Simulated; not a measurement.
A geometry from early in the relaxation of a constructed model of the (111) surface of fcc Ir, (√3x√3)R30° layer of O, one a cell, on the site that continues the host's stacking (bottom of the slab: a bare face, its two planes held).

```
CELL_PARAMETERS angstrom
      4.10580     2.37048     0.00000
     -4.10580     2.37048     0.00000
      0.00000     0.00000    29.00000
ATOMIC_POSITIONS crystal
  Ir 0.00000 0.66667 0.28119
  Ir 0.33333 0.33333 0.28119
  Ir 0.66667 0.00000 0.28119
  Ir 0.00000 0.33333 0.35826
  Ir 0.33333 0.00000 0.35826
  Ir 0.66667 0.66667 0.35826
  Ir 0.00000 0.00000 0.43533
  Ir 0.33333 0.66667 0.43533
  Ir 0.66667 0.33333 0.43533
  Ir 0.00000 0.66667 0.51239
  Ir 0.33333 0.33333 0.51239
  Ir 0.66667 0.00000 0.51239
  Ir 0.00000 0.33333 0.58946
  Ir 0.33333 0.00000 0.58946
  Ir 0.66667 0.66667 0.58946
  Ir 0.00000 0.00000 0.66652
  Ir 0.33333 0.66667 0.66652
  Ir 0.66667 0.33333 0.66652
  O  0.00000 0.66667 0.71881
```

Model: 19-atom slab, 12.7 Å thick at the start with caps and adatoms (thin: gaps and levels are the slab's own), 9x9x1 mesh, Fermi-Dirac 0.1 eV, dipole correction, one frame; start symmetry kept, larger cells not searched; no spin, no spin-orbit, no U.

Which of the free atoms feel forces over three tenths of the largest with PBE, and what are they? Held atoms (counted from 1): 1, 2, 3, 4, 5, 6.



```json
[
 {"atom": "O19", "Fx (eV/Å)": "0.00", "Fy": "0.00", "Fz": "-2.29"},
 {"atom": "Ir16", "Fx (eV/Å)": "0.53", "Fy": "-0.31", "Fz": "0.42"},
 {"atom": "Ir17", "Fx (eV/Å)": "-0.53", "Fy": "-0.31", "Fz": "0.42"},
 {"atom": "Ir18", "Fx (eV/Å)": "0.00", "Fy": "0.61", "Fz": "0.42"}
]
```
